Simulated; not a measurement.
Start of a relaxation of bcc Mo (1 1 0) on Si0.875Ge0.125, ordered (0 0 1), half a monolayer of S at both interfaces (film strained to the substrate, started from cuts of the bulks and a machine-learned relaxation; slabs Ge6Si30 and Mo45S4, which can lie off the formulas), prepared with a machine-learned potential:

```yaml
crystal:
  lattice:
    - [7.77866, 0.00000, -0.16219]
    - [0.00000, 7.77866, -0.04469]
    - [-0.62901, 1.77455, 24.59714]
  atoms:
    - { symbol: Ge, position: [0.50044, 0.48180, 0.00812] }
    - { symbol: Ge, position: [0.81758, 0.94365, 0.01049] }
    - { symbol: Si, position: [0.49493, 0.99498, 0.00855] }
    - { symbol: Si, position: [0.82642, 0.44610, 0.00559] }
    - { symbol: Ge, position: [0.45010, 0.41218, 0.23301] }
    - { symbol: Ge, position: [0.95994, 0.91120, 0.23222] }
    - { symbol: Si, position: [0.45333, 0.91407, 0.23295] }
    - { symbol: Si, position: [0.95988, 0.41819, 0.23258] }
    - { symbol: Si, position: [0.44688, 0.21037, 0.06903] }
    - { symbol: Si, position: [0.90677, 0.67519, 0.06304] }
    - { symbol: Si, position: [0.42858, 0.72341, 0.05871] }
    - { symbol: Si, position: [0.90887, 0.19321, 0.06345] }
    - { symbol: Si, position: [0.69196, 0.18946, 0.12660] }
    - { symbol: Si, position: [0.18072, 0.68527, 0.11431] }
    - { symbol: Si, position: [0.18437, 0.18579, 0.11768] }
    - { symbol: Si, position: [0.67764, 0.68872, 0.12182] }
    - { symbol: Si, position: [0.69291, 0.92398, 0.17777] }
    - { symbol: Si, position: [0.19109, 0.42638, 0.17233] }
    - { symbol: Si, position: [0.19831, 0.92351, 0.17237] }
    - { symbol: Si, position: [0.69875, 0.43135, 0.17865] }
    - { symbol: Ge, position: [0.49509, 0.26632, 0.45386] }
    - { symbol: Ge, position: [0.98497, 0.77905, 0.45230] }
    - { symbol: Si, position: [0.50783, 0.93612, 0.45641] }
    - { symbol: Si, position: [0.00908, 0.45398, 0.45826] }
    - { symbol: Si, position: [0.46956, 0.14790, 0.29100] }
    - { symbol: Si, position: [0.96722, 0.64962, 0.29113] }
    - { symbol: Si, position: [0.46451, 0.65449, 0.28931] }
    - { symbol: Si, position: [0.97186, 0.15670, 0.28807] }
    - { symbol: Si, position: [0.73964, 0.14717, 0.34558] }
    - { symbol: Si, position: [0.22975, 0.64429, 0.34539] }
    - { symbol: Si, position: [0.22402, 0.14012, 0.34481] }
    - { symbol: Si, position: [0.71827, 0.63857, 0.34572] }
    - { symbol: Si, position: [0.73079, 0.88286, 0.39817] }
    - { symbol: Si, position: [0.23411, 0.38059, 0.39887] }
    - { symbol: Si, position: [0.24501, 0.88141, 0.40232] }
    - { symbol: Si, position: [0.75026, 0.38174, 0.40488] }
    - { symbol: Mo, position: [0.91975, 0.94733, 0.54693] }
    - { symbol: Mo, position: [0.59252, 0.07338, 0.54444] }
    - { symbol: Mo, position: [0.92361, 0.61564, 0.54447] }
    - { symbol: Mo, position: [0.59607, 0.74166, 0.54688] }
    - { symbol: Mo, position: [0.92311, 0.28186, 0.54398] }
    - { symbol: Mo, position: [0.25064, 0.85807, 0.52120] }
    - { symbol: Mo, position: [0.59246, 0.40901, 0.54442] }
    - { symbol: Mo, position: [0.25095, 0.51827, 0.54410] }
    - { symbol: Mo, position: [0.26393, 0.18313, 0.54386] }
    - { symbol: Mo, position: [0.77202, 0.15929, 0.64032] }
    - { symbol: Mo, position: [0.44049, 0.27126, 0.63850] }
    - { symbol: Mo, position: [0.77384, 0.82582, 0.64083] }
    - { symbol: Mo, position: [0.43368, 0.93633, 0.63483] }
    - { symbol: Mo, position: [0.77518, 0.49153, 0.63997] }
    - { symbol: Mo, position: [0.10876, 0.04731, 0.63705] }
    - { symbol: Mo, position: [0.43781, 0.60558, 0.63836] }
    - { symbol: Mo, position: [0.11111, 0.71870, 0.63508] }
    - { symbol: Mo, position: [0.10613, 0.38157, 0.63871] }
    - { symbol: Mo, position: [0.62133, 0.36160, 0.73394] }
    - { symbol: Mo, position: [0.28621, 0.47341, 0.73318] }
    - { symbol: Mo, position: [0.61913, 0.02759, 0.73406] }
    - { symbol: Mo, position: [0.28967, 0.13808, 0.73337] }
    - { symbol: Mo, position: [0.62056, 0.69657, 0.73347] }
    - { symbol: Mo, position: [0.95553, 0.24844, 0.73426] }
    - { symbol: Mo, position: [0.28721, 0.80812, 0.73284] }
    - { symbol: Mo, position: [0.95572, 0.91700, 0.73373] }
    - { symbol: Mo, position: [0.95787, 0.58406, 0.73362] }
    - { symbol: Mo, position: [0.47460, 0.56764, 0.82708] }
    - { symbol: Mo, position: [0.14257, 0.67804, 0.82901] }
    - { symbol: Mo, position: [0.46758, 0.22990, 0.82729] }
    - { symbol: Mo, position: [0.13086, 0.33856, 0.82884] }
    - { symbol: Mo, position: [0.46301, 0.89326, 0.83173] }
    - { symbol: Mo, position: [0.80501, 0.45000, 0.83001] }
    - { symbol: Mo, position: [0.13634, 0.00768, 0.83069] }
    - { symbol: Mo, position: [0.80330, 0.12089, 0.83003] }
    - { symbol: Mo, position: [0.80208, 0.78492, 0.82711] }
    - { symbol: Mo, position: [0.33291, 0.77215, 0.94198] }
    - { symbol: Mo, position: [0.98224, 0.87039, 0.91875] }
    - { symbol: Mo, position: [0.32004, 0.44884, 0.91444] }
    - { symbol: Mo, position: [0.99149, 0.54027, 0.92084] }
    - { symbol: Mo, position: [0.30541, 0.11007, 0.92399] }
    - { symbol: Mo, position: [0.65926, 0.65430, 0.92589] }
    - { symbol: Mo, position: [0.96764, 0.20018, 0.93914] }
    - { symbol: Mo, position: [0.64641, 0.32089, 0.92467] }
    - { symbol: Mo, position: [0.64303, 0.98776, 0.91899] }
    - { symbol: S, position: [0.44310, 0.61272, 0.47515] }
    - { symbol: S, position: [0.05567, 0.10558, 0.47556] }
    - { symbol: S, position: [0.16175, 0.36604, 0.99163] }
    - { symbol: S, position: [0.15565, 0.95313, 0.99460] }
```

Calculation: PBE (plane waves to 420 eV, PAW). Scalar-relativistic, without spin–orbit coupling; the runs are not spin-polarised. Its k-point mesh 4×4×1, Fermi–Dirac width 0.05 eV.

Held fixed: cell quantities a, b, gamma; free forces relaxed under 0.04 eV/Å.

**Question.** What does it relax into, and how much energy is released?

**Answer.** The energy falls by 2.977 eV, and the end has space group P1.

```yaml
crystal:
  lattice:
    - [7.77837, 0.00005, -0.17545]
    - [0.00316, 7.77813, 0.10076]
    - [-0.66656, 2.23529, 24.80483]
  atoms:
    - { symbol: Ge, position: [0.49529, 0.52569, 0.00875] }
    - { symbol: Ge, position: [0.83601, 0.02280, 0.00914] }
    - { symbol: Si, position: [0.50605, 0.01675, 0.01236] }
    - { symbol: Si, position: [0.84342, 0.53410, 0.00936] }
    - { symbol: Ge, position: [0.44691, 0.44521, 0.23393] }
    - { symbol: Ge, position: [0.96410, 0.94391, 0.23384] }
    - { symbol: Si, position: [0.44875, 0.95489, 0.23395] }
    - { symbol: Si, position: [0.96527, 0.44923, 0.23474] }
    - { symbol: Si, position: [0.44765, 0.24984, 0.06637] }
    - { symbol: Si, position: [0.91575, 0.75156, 0.06839] }
    - { symbol: Si, position: [0.44916, 0.75435, 0.06946] }
    - { symbol: Si, position: [0.90786, 0.26485, 0.06595] }
    - { symbol: Si, position: [0.68895, 0.23501, 0.12809] }
    - { symbol: Si, position: [0.19097, 0.73528, 0.11858] }
    - { symbol: Si, position: [0.18400, 0.23790, 0.11604] }
    - { symbol: Si, position: [0.69222, 0.73223, 0.12942] }
    - { symbol: Si, position: [0.69486, 0.96719, 0.18200] }
    - { symbol: Si, position: [0.19209, 0.46640, 0.17373] }
    - { symbol: Si, position: [0.19996, 0.97011, 0.17342] }
    - { symbol: Si, position: [0.70255, 0.46455, 0.18294] }
    - { symbol: Ge, position: [0.50788, 0.27965, 0.45360] }
    - { symbol: Ge, position: [0.95758, 0.78776, 0.45327] }
    - { symbol: Si, position: [0.52244, 0.95178, 0.45631] }
    - { symbol: Si, position: [0.98058, 0.45955, 0.45610] }
    - { symbol: Si, position: [0.45796, 0.17772, 0.29320] }
    - { symbol: Si, position: [0.97368, 0.67500, 0.29283] }
    - { symbol: Si, position: [0.45393, 0.68589, 0.28717] }
    - { symbol: Si, position: [0.97556, 0.18094, 0.28809] }
    - { symbol: Si, position: [0.73399, 0.16937, 0.34088] }
    - { symbol: Si, position: [0.23413, 0.66057, 0.34931] }
    - { symbol: Si, position: [0.21576, 0.16320, 0.34975] }
    - { symbol: Si, position: [0.71206, 0.65885, 0.34026] }
    - { symbol: Si, position: [0.72346, 0.89722, 0.39166] }
    - { symbol: Si, position: [0.23140, 0.39417, 0.40561] }
    - { symbol: Si, position: [0.23747, 0.89358, 0.40537] }
    - { symbol: Si, position: [0.73951, 0.39639, 0.39751] }
    - { symbol: Mo, position: [0.92140, 0.94781, 0.54964] }
    - { symbol: Mo, position: [0.58184, 0.06899, 0.54821] }
    - { symbol: Mo, position: [0.93380, 0.61782, 0.54825] }
    - { symbol: Mo, position: [0.59402, 0.73848, 0.54931] }
    - { symbol: Mo, position: [0.92614, 0.28785, 0.55018] }
    - { symbol: Mo, position: [0.25241, 0.85608, 0.51129] }
    - { symbol: Mo, position: [0.59042, 0.39942, 0.55012] }
    - { symbol: Mo, position: [0.25683, 0.51323, 0.55443] }
    - { symbol: Mo, position: [0.26133, 0.17001, 0.55450] }
    - { symbol: Mo, position: [0.77122, 0.14465, 0.64081] }
    - { symbol: Mo, position: [0.44252, 0.25940, 0.64222] }
    - { symbol: Mo, position: [0.77204, 0.81329, 0.64171] }
    - { symbol: Mo, position: [0.44070, 0.92288, 0.64042] }
    - { symbol: Mo, position: [0.77315, 0.48186, 0.64072] }
    - { symbol: Mo, position: [0.10793, 0.03337, 0.64122] }
    - { symbol: Mo, position: [0.43588, 0.59347, 0.64112] }
    - { symbol: Mo, position: [0.10421, 0.70343, 0.64045] }
    - { symbol: Mo, position: [0.10226, 0.36622, 0.64210] }
    - { symbol: Mo, position: [0.62052, 0.33939, 0.73233] }
    - { symbol: Mo, position: [0.28745, 0.45016, 0.73406] }
    - { symbol: Mo, position: [0.61834, 0.00543, 0.73341] }
    - { symbol: Mo, position: [0.28689, 0.11591, 0.73389] }
    - { symbol: Mo, position: [0.62145, 0.67191, 0.73400] }
    - { symbol: Mo, position: [0.95264, 0.22604, 0.73325] }
    - { symbol: Mo, position: [0.28583, 0.78457, 0.73341] }
    - { symbol: Mo, position: [0.95333, 0.89327, 0.73367] }
    - { symbol: Mo, position: [0.95492, 0.56049, 0.73316] }
    - { symbol: Mo, position: [0.47317, 0.53339, 0.82308] }
    - { symbol: Mo, position: [0.13416, 0.64256, 0.82679] }
    - { symbol: Mo, position: [0.46806, 0.19845, 0.82598] }
    - { symbol: Mo, position: [0.13675, 0.30913, 0.82428] }
    - { symbol: Mo, position: [0.46392, 0.86606, 0.82693] }
    - { symbol: Mo, position: [0.80308, 0.41745, 0.82612] }
    - { symbol: Mo, position: [0.13224, 0.97441, 0.82788] }
    - { symbol: Mo, position: [0.79661, 0.08320, 0.82422] }
    - { symbol: Mo, position: [0.80168, 0.75253, 0.82517] }
    - { symbol: Mo, position: [0.32203, 0.71715, 0.91645] }
    - { symbol: Mo, position: [0.98104, 0.83274, 0.92028] }
    - { symbol: Mo, position: [0.32329, 0.39912, 0.91397] }
    - { symbol: Mo, position: [0.98197, 0.49817, 0.91808] }
    - { symbol: Mo, position: [0.31368, 0.05985, 0.92360] }
    - { symbol: Mo, position: [0.65435, 0.61214, 0.91767] }
    - { symbol: Mo, position: [0.96738, 0.16545, 0.91406] }
    - { symbol: Mo, position: [0.64396, 0.27871, 0.91583] }
    - { symbol: Mo, position: [0.64636, 0.94519, 0.91824] }
    - { symbol: S, position: [0.42942, 0.60542, 0.47997] }
    - { symbol: S, position: [0.06321, 0.12964, 0.48051] }
    - { symbol: S, position: [0.15120, 0.27314, 0.98209] }
    - { symbol: S, position: [0.20041, 0.84073, 0.98868] }
```
